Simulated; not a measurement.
Consider a 16-atom cell of (Al,Ga,In)P started in the zinc blende structure, site fractions Al 0.375, Ga 0.250, In 0.375, short-range order -0.14 among the nearest mixed sites (0 is random, a negative value favours unlike neighbours), space group Cm at the end. Its start:

```
CELL_PARAMETERS angstrom
      0.00077     5.63543     5.64040
      5.64213    -0.00096     5.64213
      5.64040     5.63543     0.00077
ATOMIC_POSITIONS crystal
  Ga 0.99820 0.99719 0.00248
  In 0.99986 0.99838 0.49986
  Al 0.99531 0.50476 0.00390
  In 0.99808 0.50362 0.49808
  In 0.50215 0.99547 0.00215
  Ga 0.50248 0.99719 0.49820
  Al 0.50019 0.50010 0.00019
  Al 0.50390 0.50476 0.49531
  P  0.11235 0.13842 0.11111
  P  0.13723 0.11351 0.63723
  P  0.13115 0.63063 0.10795
  P  0.13918 0.60993 0.63918
  P  0.63013 0.13052 0.13013
  P  0.61111 0.13842 0.61235
  P  0.63073 0.60648 0.13073
  P  0.60795 0.63063 0.63115
```

The mixing enthalpy is taken against the end members in the zinc blende type, relaxed in the same cell and mesh.

Levels used, each named beside its values: PBE (plane waves to 420 eV, PAW); HSE06 (plane waves to 420 eV, PAW). Geometries and values that name no level are of the first. Spin–orbit coupling is left out; PBE gaps are too small against experiment. Its k-point mesh 4×4×4, Fermi–Dirac width 0.01 eV. HSE06 ran on meshes of its own (3×3×3); its edges and gaps are taken over the mesh and over extra points off it, mostly where PBE has its edges.

```
end member  weight  volume per atom (Å³)  PBE gap (eV)
----------  ------  --------------------  ------------
AlP          0.375                 20.91          1.63
GaP          0.250                 20.88          1.57
InP          0.375                 26.46          0.44
```

**Question.** Predict the alloy's volume, bond lengths, mixing enthalpy and gap.

**Answer.** 
| Property | Value |
|---|---|
| volume per atom | 22.83 Å³ |
| In–P bonds | 2.542 Å on average, from 2.531 to 2.560 (12) |
| Al–P bonds | 2.408 Å on average, from 2.383 to 2.421 (12) |
| Ga–P bonds | 2.409 Å on average, from 2.390 to 2.428 (8) |
| mixing enthalpy per site of the mixed sublattice | 47 meV |
| departure of the mean lattice parameter from Vegard's line | under 0.15 %, inside the noise of the relaxations |
| PBE gap over the mesh and listed points off it | 1.21 eV |
| HSE06 gap (3×3×3 mesh) | 2.00 eV |
